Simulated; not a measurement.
## Tl, thickness series

Base system: Tl in the hcp (Mg type) structure (space group P6_3/mmc, No. 194; a = 3.5207 Å, c = 5.6025 Å). Axes: x lies along a and z along c of the hexagonal cell.

Free-standing slabs (1 atom(s) a layer) normal to the z axis with 15 Å of vacuum; in-plane cell held at bulk.

The values are results of r2SCAN, no spin-orbit coupling, earlier PAW set, not measurements.

Notes on the quantities. excess energy per area of both faces: slab less bulk energy over the cell's area: twice a surface energy; uncertain by up to 0.1 J/m²; layer's space group: with vacuum.

```json
[
 {"case": "base", "excess energy per area of both faces": "–", "thickness between the outermost nuclei": "–", "layer's space group": "–", "shortest interatomic distance": "3.461 Å"},
 {"case": "1 layer", "excess energy per area of both faces": "–", "thickness between the outermost nuclei": "–", "layer's space group": "P6/mmm (No. 191)", "shortest interatomic distance": "3.521 Å"},
 {"case": "2 layers", "excess energy per area of both faces": "0.76 J/m²", "thickness between the outermost nuclei": "2.87 Å", "layer's space group": "P-3m1 (No. 164)", "shortest interatomic distance": "3.519 Å"},
 {"case": "3 layers", "excess energy per area of both faces": "?", "thickness between the outermost nuclei": "5.42 Å", "layer's space group": "P-6m2 (No. 187)", "shortest interatomic distance": "?"},
 {"case": "4 layers", "excess energy per area of both faces": "0.63 J/m²", "thickness between the outermost nuclei": "8.11 Å", "layer's space group": "P-3m1 (No. 164)", "shortest interatomic distance": "3.323 Å"},
 {"case": "5 layers", "excess energy per area of both faces": "0.7 J/m²", "thickness between the outermost nuclei": "11.02 Å", "layer's space group": "P-6m2 (No. 187)", "shortest interatomic distance": "3.405 Å"},
 {"case": "6 layers", "excess energy per area of both faces": "0.7 J/m²", "thickness between the outermost nuclei": "13.91 Å", "layer's space group": "P-3m1 (No. 164)", "shortest interatomic distance": "3.425 Å"},
 {"case": "7 layers", "excess energy per area of both faces": "0.7 J/m²", "thickness between the outermost nuclei": "16.62 Å", "layer's space group": "P-6m2 (No. 187)", "shortest interatomic distance": "3.392 Å"}
]
```

Question: Fill in the withheld entries from the trend.

Answer: 
- 3 layers, excess energy per area of both faces: 0.66 J/m²
- 3 layers, shortest interatomic distance: 3.386 Å

Slab and bulk use different k-meshes, which limits the precision of the excess energy. Stability against distortions was not tested.
